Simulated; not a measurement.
Base system: WSe$_{2}$ in the 2H-MoS2 type structure (space group P6_3/mmc, No. 194; layered, stacked along the Cartesian z axis).

```
CELL_PARAMETERS angstrom
      3.29952     0.00000     0.00000
     -1.64976     2.85747     0.00000
      0.00000     0.00000    13.14745
ATOMIC_POSITIONS crystal
  W  0.33333 0.66667 0.25000
  W  0.66667 0.33333 0.75000
  Se 0.33333 0.66667 0.62334
  Se 0.66667 0.33333 0.12334
  Se 0.66667 0.33333 0.37666
  Se 0.33333 0.66667 0.87666
```

Cartesian axes are those of the cell as printed.

Calculations: r2SCAN+rVV10, no spin-orbit coupling, earlier PAW set.

Before the change:

| Quantity | Result |
|---|---|
| Gap character | indirect, Γ → k = (0.182, 0.182, 0), a mesh point on the line Γ–K, in the reciprocal basis of the cell above |

The change: compressive biaxial strain of 4.25 % in the plane normal to [001], as in epitaxy on a mismatched substrate; the out-of-plane cell vector and the atoms relax.

Q: Predict the new ratio −ε⊥/ε∥.

A: The ratio −ε⊥/ε∥ is 0.47.

Q: What happens to the gap character?

A: The gap stays indirect, but the valence-band maximum moves from Γ to K. The conduction-band minimum stays at the same mesh point on the line Γ–K, k = (0.182, 0.182, 0).

With W present, leaving out spin-orbit coupling can change the band edges. No phonon test of stability was made.
